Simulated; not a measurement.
B on the Si site + B on the Si site (B_Si+B_Si) (silicon host)

Computed with PBE, PAW (plane waves to 420 eV). Cell: 216 sites, 3×3×3 repeats of a cell of 8 atoms; final energies on a 2×2×2 shifted mesh. Sites at the start: the Si site; Si 2.37 Å away. Finite-size correction: monopole term and site-potential alignment. Dielectric constants: PBE linear response of the host. Host gap at this level: 0.61 eV. These values are not converged in cell size to better than tenths of an eV. The semilocal functional narrows the gap, so deep levels can fall outside it. Spin–orbit coupling is left out. Each state is the lowest found from its start.

Formation energies E_f are given with the Fermi level at the valence-band maximum. Chemical conditions: host crystal and elements as references (Δμ(Si) = 0.00 eV, Δμ(B) = 0.00 eV; B taken from its element, since no compound that bounds it was computed at this level; only phases computed here count, gases as isolated molecules at 0 K). Reference phases: B: alpha boron, Si: silicon.

The name describes the start; the neighbours show where the atoms ended.

Charges with a result: 0, −1, −2. Others weren't obtained, and one of them could lie lower, also by skipping a charge.

| charge | moment (μB) | point group | largest move off a lattice site (Å) | neighbours of the last B atom of the defect at the end (Å) | image correction with alignment (eV) | E_f, host crystal and elements as references (eV) |
|---|---|---|---|---|---|---|
| 0† | not spin-polarised | – | 0.34 | B 1.84, Si 2.12, Si 2.12, Si 2.14, Si 3.34, Si 3.35, Si 3.35 | 0.00 | 2.50 |
| −1† | quenched | – | 0.34 | B 1.85, Si 2.12, Si 2.12, Si 2.12, Si 3.35, Si 3.35, Si 3.35 | 0.17 | – |
| −2 | not spin-polarised | D3d | 0.35 | B 1.86, Si 2.12, Si 2.12, Si 2.12, Si 3.35, Si 3.35, Si 3.35 | 0.46 | 2.71 |

† Not settled in this cell, so no level is given: charge 0: a level filled in part, carriers not clearly localised, level within 0.1 eV of a band edge or past it; charge −1: a level filled in part, carriers not clearly localised.

Point groups are those of the whole cell at tolerances of 0.03 and 0.1 Å ("near" where only the looser one holds); none is given for unsettled states.

Starting moments that weren't kept: charge −1 began with 1 μB and ended with 0.0.

All states together cost very roughly 7 core-hours.
